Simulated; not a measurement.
Functionals compared on the (10-11) surface of W2C in its 1x1 cell (cut with top plane W, bottom plane W), outermost plane spacing 0.53 Å in the ideal cut (one of several cuts of this face), with 2 W a cell over the bulk's ratio, in the program (plane waves, PAW). The structure was relaxed with PBE; the other rows are single points on it. Cutoff 420 eV.

Model: 29-atom slab, C9W20, 10.4 Å thick at the start (thin: gaps and levels are the slab's own), 8x6x1 mesh, Fermi-Dirac 0.1 eV, dipole correction, all atoms relaxed; start symmetry kept, larger cells not searched; no spin, no spin-orbit, no U. These notes are the PBE run's.

```json
[
 {"functional": "PBE", "work function of the top face (eV)": "4.32", "rough cost of the single point": "–"},
 {"functional": "LDA", "work function of the top face (eV)": "4.60", "rough cost of the single point": "about 11 core-minutes (a rough figure)"},
 {"functional": "PBEsol", "work function of the top face (eV)": "4.40", "rough cost of the single point": "around 12 core-minutes (rough)"},
 {"functional": "RPBE", "work function of the top face (eV)": "4.17", "rough cost of the single point": "around 12 core-minutes (rough)"}
]
```

The program is a first-principles code.
